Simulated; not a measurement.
Amorphous B$_{30}$O$_{45}$

Preparation: random packing, a CHGNet melt and quench, and a DFT relaxation. O atoms were pushed apart under 1.9 Å during the dynamics, to hinder bonds among them. The hot cell started wider than the set density and was brought back towards it in steps. It is the lowest in DFT energy of 2 quenches. It is a model cell: composition and starting density were chosen by hand, and all elements were melted together. The geometry includes D3(BJ) dispersion.

Methods: PBE-D3(BJ), scalar-relativistic without spin-orbit coupling; r2SCAN, scalar-relativistic without spin-orbit coupling; HSE06-D3(BJ), scalar-relativistic without spin-orbit coupling. Geometry, pressure, stress and energy are those of the PBE run. Its sampling: a 2×2×2 Γ-centred mesh; Fermi-Dirac width 0.02 eV; no spin polarisation. Other functionals are single points at the zone centre (r2SCAN at 500 eV; exact exchange cut at the cell's faces), free to take moments where seeds were set.

```json
{
 "number_of_atoms_in_the_cell": "75",
 "Density (volume relaxed, with D3(BJ))": "1.99 g/cm^3",
 "volume_per_atom": "11.62 Å³",
 "Pressure on a 2×2×2 Γ-centred mesh": "0.01 GPa",
 "Largest force and stress component on that mesh (the relaxation ran on the zone centre alone)": "0.04 eV/Å and 2.1 GPa",
 "Energy relative to B2O3 (P3_121) (lowest mix at this level among the phases computed, not always the ambient ones)": "0.057 eV/atom",
 "Gap on a 2×2×2 Γ-centred mesh (PBE)": "5.88 eV",
 "Gap at the zone centre (PBE)": "6.00 eV",
 "Gap at the zone centre (r2SCAN)": "6.73 eV",
 "Gap at the zone centre (HSE06)": "7.92 eV"
}
```

Neighbours within B-B 1.97 Å, B-O 1.62 Å, O-O 1.58 Å count as bonded. Two cations that share two anions don't count as bonded, nor two that share one unless they lie closer than B-B 1.80 Å.

The mean coordination of B by anions comes out as 3.00 (30 with 3) and the mean coordination of O is 2.00 (45 with 2). The mean B-O bond comes out as 1.374 Å (spread 0.011 Å, 90 counted) and the bond angle at B comes out as mean 120.0°, spread 3.0°.

Its density started from a set value of 2.08 g/cm³. The quench (nominally 81 K/ps over its main leg) was far faster than any real one, so the model tends to hold more defects than a real film. Values belong to this one cell and scatter from quench to quench. The volume was free in the relaxation, at fixed shape. Stress components on the final sampling reach 2.1 GPa.
